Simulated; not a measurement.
Be_Si in 3C silicon carbide

Method: PBE, PAW (plane waves to 420 eV). A 2×2×2 supercell of 64 sites was used; the energies come from a 2×2×2 shifted sampling of its zone. Site at the start: the Si site. Charged cells carry a point-charge image correction with potential alignment at far atoms. Dielectric constants: PBE linear response of the host. Host gap at this level: 1.37 eV. Finite-size and sampling errors can reach tenths of an eV here. The semilocal functional narrows the gap, so deep levels can fall outside it. Spin–orbit coupling is left out. Each state is the lowest found from its start.

Formation energies E_f are given with the Fermi level at the valence-band maximum. Chemical conditions: C-rich (Δμ(Si) = -0.41 eV, Δμ(Be) = -0.35 eV, bounded by Be2C (Fm-3m); only phases computed here count, gases as isolated molecules at 0 K); Si-rich (Δμ(Si) = 0.00 eV, Δμ(Be) = -0.15 eV, bounded by Be2C (Fm-3m); only phases computed here count, gases as isolated molecules at 0 K). Reference phases: Be: hcp Be, Si: silicon.

```json
[
 {"charge": "+1*", "moment (μB)": "1.0", "largest move off a lattice site (Å)": "0.06", "image correction with alignment (eV)": "–", "E_f, C-rich (eV)": "–", "E_f, Si-rich (eV)": "–"},
 {"charge": "0†", "moment (μB)": "not spin-polarised", "largest move off a lattice site (Å)": "0.16", "image correction with alignment (eV)": "0.00", "E_f, C-rich (eV)": "3.60", "E_f, Si-rich (eV)": "3.80"},
 {"charge": "−1", "moment (μB)": "1.0", "largest move off a lattice site (Å)": "0.08", "image correction with alignment (eV)": "0.41", "E_f, C-rich (eV)": "3.89", "E_f, Si-rich (eV)": "4.09"},
 {"charge": "−2", "moment (μB)": "not spin-polarised", "largest move off a lattice site (Å)": "0.04", "image correction with alignment (eV)": "1.14", "E_f, C-rich (eV)": "4.63", "E_f, Si-rich (eV)": "4.83"}
]
```

* At this level the carrier isn't localised at the defect: at charge +1 holes occupy the valence band. Such a state is shallow or no state of the defect, and this cell gives it no level.

† Not settled in this cell, so no level is given: charge 0: carriers not clearly localised, no spin-polarised start tried.

Transition levels above the valence-band maximum: ε(−1/−2) = 0.74 eV. With a charge missing or unsettled, these needn't be thermodynamic levels.

Flagged in the runs: a doubtful potential alignment.
